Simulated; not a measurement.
Energy of zinc-blende KF (model structure) less that of rock-salt KF, by level of theory

No measured value is used here.

```
level (code)         value (meV/atom)
-------------------  ----------------
LDA                      146
PBE                       84
PBEsol                   [?]
PBE-D3(BJ)               [?]
PBE-D4                   102
rVV10                    146
r²SCAN                   133
HSE06                     94
PBE0                     [?]
```

Task: Complete the blanks.

Result: 
- PBEsol, value (meV/atom): 98
- PBE-D3(BJ), value (meV/atom): 124
- PBE0, value (meV/atom): 92

Values are at the level's own equilibrium cell; PBE0 at the r²SCAN cell. The program's density-functional and Hartree–Fock values are scalar-relativistic unless marked +SOC, with PAW data made under PBE.

A model structure was made by putting elements into a prototype or built by hand; it is no filed structure, need not be a known phase, and can be a saddle point held by its symmetry.
